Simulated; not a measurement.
# ZnSe: response to strain

Base system: ZnSe in the zinc blende structure (space group F-43m, No. 216; a = 5.733 Å). Axes: x, y, z lie along the cube axes.

Strains are applied to the cell and any free atomic positions relax; under biaxial strain the out-of-plane vector relaxes too.

All numbers come from PBE, spin-orbit coupling left out.

Candidates:
(a) biaxial strain +0.50 %, plane normal [001], relaxed out of plane
(b) biaxial strain +1.50 %, plane normal [001], relaxed out of plane
(c) biaxial strain −2.00 %, plane normal [001], relaxed out of plane

Notes on the quantities. energy relative to the base: free energy F.

Order them by energy relative to the base, highest first.

(c) biaxial strain −2.00 %, plane normal [001], relaxed out of plane (+4.5 meV/atom), (b) biaxial strain +1.50 %, plane normal [001], relaxed out of plane (+2.4 meV/atom), (a) biaxial strain +0.50 %, plane normal [001], relaxed out of plane (+0.3 meV/atom)

Stability against distortions was not tested.
